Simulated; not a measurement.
zinc blende CdTe, (001) cell, strained to CdTe -2.0% (held in plane at the lattice of CdTe strained by -2 %): strain -1.99 and -1.99 % in plane, +2.60 % along the normal after relaxing.

```xyz
4
Lattice="4.5862 0.0000 0.0000 0.0000 4.5862 0.0000 0.0000 0.0000 6.7894" Properties=species:S:1:pos:R:3 pbc="T T T"
Cd     0.0000     0.0000     0.0000
Te     2.2931     0.0000     1.6973
Cd     2.2931     2.2931     3.3947
Te     0.0000     2.2931     5.0920
```

Values marked by level come from PBE (plane waves to 420 eV, PAW); PBE with spin-orbit coupling (plane waves to 420 eV, PAW); HSE06 (plane waves to 420 eV, PAW); HSE06 with spin-orbit coupling (plane waves to 420 eV, PAW). Geometries and values that name no level are of the first. Values not marked SOC have no spin–orbit coupling. Its k-point mesh 7×7×5, Fermi–Dirac width 0.01 eV. HSE06 ran on meshes of its own (4×4×3); its edges and gaps are taken over the mesh and over extra points off it, mostly where PBE has its edges.

All levels ran on one geometry.

```tsv
level	mesh	gap (eV)	valence edge over the mean potential (eV)	conduction edge (eV)
PBE	7×7×5	0.57	-0.03	0.54
HSE06	4×4×3	___	___	___
PBE+SOC	7×7×5	0.30	0.24	0.54
HSE06+SOC	4×4×3	___	___	___
```

### Question
Fill in the missing entries.

### Answer

- HSE06, gap (eV): 1.42
- HSE06, valence edge over the mean potential (eV): -0.51
- HSE06, conduction edge (eV): 0.90
- HSE06+SOC, gap (eV): 1.12
- HSE06+SOC, valence edge over the mean potential (eV): -0.21
- HSE06+SOC, conduction edge (eV): 0.91
